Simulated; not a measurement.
## Parameter sweep on a (001) slab of KNbO3 (cut from a parent of space group no. 221; 10 atoms in the cell)

```yaml
crystal:
  lattice:
    - [3.99977, 0.00000, 0.00000]
    - [0.00000, 3.99977, 0.00000]
    - [0.00000, 0.00000, 18.04380]
  atoms:
    - { symbol: K, position: [0.00000, 0.00000, 0.44417] }
    - { symbol: K, position: [0.00000, 0.00000, 0.66748] }
    - { symbol: Nb, position: [0.50000, 0.50000, 0.33252] }
    - { symbol: Nb, position: [0.50000, 0.50000, 0.55583] }
    - { symbol: O, position: [0.00000, 0.50000, 0.33252] }
    - { symbol: O, position: [0.50000, 0.00000, 0.33252] }
    - { symbol: O, position: [0.50000, 0.50000, 0.44417] }
    - { symbol: O, position: [0.00000, 0.50000, 0.55583] }
    - { symbol: O, position: [0.50000, 0.00000, 0.55583] }
    - { symbol: O, position: [0.50000, 0.50000, 0.66748] }
```

Base run A: the program with revPBE, PAW files made with PBE, self-consistent single point.

Its settings: kpoints.mp_grid.grid = 4 4 1; hamiltonian.xc = revpbe; hamiltonian.pseudopotentials = {kind: paw} (the program's default PAW files); scf.occupations.method = gaussian; scf.occupations.width = 0.0073 Ry.

The starting cell comes from a database of computed structures (which also holds hypothetical and non-ambient phases and stackings), without a prior relaxation at this level. The slab is cut from that crystal, and its faces are unrelaxed. Its lattice was rescaled in the plane by a random factor within 2.5 % of one. Spin polarisation is off. The two faces of this cut differ, and no dipole correction was used. In the base run, forces exceed 1 eV/Å. Without a gap this mesh is coarse (it stands for a supercell whose shortest in-plane vector is 16 Å).

ΔF is the free energy per atom less that of run A. 

Run A gave: largest force (eV/Å) 5.682; iterations 22.

Runs:
- B: scf.mixing.algorithm, scf.mixing.beta = anderson, 0.02
- C: scf.mixing.algorithm, scf.mixing.beta = anderson, 0.05
- D: scf.mixing.algorithm, scf.mixing.beta = anderson, 0.1
- E: scf.mixing.algorithm, scf.mixing.beta = anderson, 0.2
- F: scf.mixing.algorithm, scf.mixing.beta = anderson, 0.3
- G: scf.mixing.algorithm, scf.mixing.beta = anderson, 0.5
- H: scf.mixing.algorithm, scf.mixing.beta = anderson, 0.7
- I: scf.mixing.algorithm, scf.mixing.beta = anderson, 0.9
- J: scf.mixing.algorithm, scf.mixing.beta = anderson, 1

Which runs reach the base run's state, and which is quickest in iterations?

Runs B, C, D, E, F, G, H, I, J reached the same state as A (within 1 meV/atom). The fewest iterations to that state were 18 (F); the most were 62.

```json
[
 {"run": "A", "ΔF (meV/atom)": "0.00", "largest force (eV/Å)": "5.682", "iterations": "22"},
 {"run": "B", "ΔF (meV/atom)": "0.00", "largest force (eV/Å)": "5.682", "iterations": "62"},
 {"run": "C", "ΔF (meV/atom)": "0.00", "largest force (eV/Å)": "5.682", "iterations": "52"},
 {"run": "D", "ΔF (meV/atom)": "0.00", "largest force (eV/Å)": "5.682", "iterations": "52"},
 {"run": "E", "ΔF (meV/atom)": "0.00", "largest force (eV/Å)": "5.682", "iterations": "22"},
 {"run": "F", "ΔF (meV/atom)": "0.00", "largest force (eV/Å)": "5.682", "iterations": "18"},
 {"run": "G", "ΔF (meV/atom)": "0.00", "largest force (eV/Å)": "5.682", "iterations": "21"},
 {"run": "H", "ΔF (meV/atom)": "0.00", "largest force (eV/Å)": "5.682", "iterations": "20"},
 {"run": "I", "ΔF (meV/atom)": "0.00", "largest force (eV/Å)": "5.682", "iterations": "19"},
 {"run": "J", "ΔF (meV/atom)": "0.00", "largest force (eV/Å)": "5.682", "iterations": "31"}
]
```

Keys are those of the program.
